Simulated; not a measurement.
## GaSe: element substitutions

Consider GaSe in the beta-GaS type structure (space group P6_3/mmc, No. 194; a = 3.705 Å, c = 15.508 Å; layered, stacked along the Cartesian z axis).

Each row replaces one element on all its sites; cell and atoms are relaxed.

All numbers come from PBEsol-D3(BJ)/PAW, no SOC, earlier PAW set.

```csv
case,band gap,volume per atom
base,0.82 eV,23.04 Å³
Ga → As,zero,…
Ga → Ge,zero,26.23 Å³
Se → S,…,20.34 Å³
```

What belongs in the blanks?


- Ga → As, volume per atom: 21.32 Å³
- Se → S, band gap: 1.29 eV

Stability against distortions was not tested. As relaxed here, AsSe and GeSe are hypothetical phases, not in the database extracts checked. The final runs are not spin-polarised. AsSe and GeSe changed shape or symmetry markedly on relaxing and may have left the parent's structure type. Gaps under 0.05 eV, about the width of the smearing, are given as zero. A zero or small gap of GeSe can be the functional's error rather than a property of the material.
